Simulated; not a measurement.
# BaTe: energy against strain

BaTe (rock salt, Fm-3m, 44.070 Å³/atom at rest) under an equal strain ε in the (001) plane with the normal axis free, as in a coherent film. PBE in a plane-wave DFT program (PAW, default set), 420 eV, 8×8×8 Γ-centred mesh, Fermi-Dirac smearing 0.05 eV; ions are relaxed within the symmetry of each cell.

Here s stands for strain and y for E less E0.

```csv
strain (%),E less E0 (meV/atom)
-3.00,?
-1.50,4.85
-1.00,2.11
-0.50,0.52
0.00,0.00
0.50,0.49
1.00,1.94
1.50,4.27
```

**Question.** Using a parabola, estimate the missing y at s = -3.00 from the other rows, showing the fit.

**Answer.** Least squares gives y = -0.001 - 0.1507·s + 2.0271·s². Residuals (row less fit): 0.064, -0.067, -0.061, 0.001, 0.060, 0.065, -0.064; standard error 0.078 (degrees of freedom: 4). Twice the quadratic coefficient over the volume, 2 × 2.0271 meV × 10⁴ × 0.1602 / 44.070 Å³, is twice the biaxial elastic modulus of this plane = 147 ± 2 GPa. At the withheld row, y = -0.001 - 0.1507 × (-3.0) + 2.0271 × (-3.0)² = 18.695 meV/atom. The calculation gives 20.67 meV/atom, 1.975 meV/atom above the prediction (9.6 % of the range of y in the table). The row lies outside the fitted rows, so this is an extrapolation. From the scatter of the fitted rows alone, a prediction at this place has a standard error of 0.297 meV/atom, so the miss is 6.6 times that.

One order more, fitted to all 13 runs of the series, follows each within 0.02, so the miss is the next term of a smooth law. Rows are the converged runs of the series near zero and its far end; series whose fitted rows scatter by over a few per cent of the range, as at a crossing or softening among them, aren't shown in this form. Most that stay on the fit to the last digits aren't either.
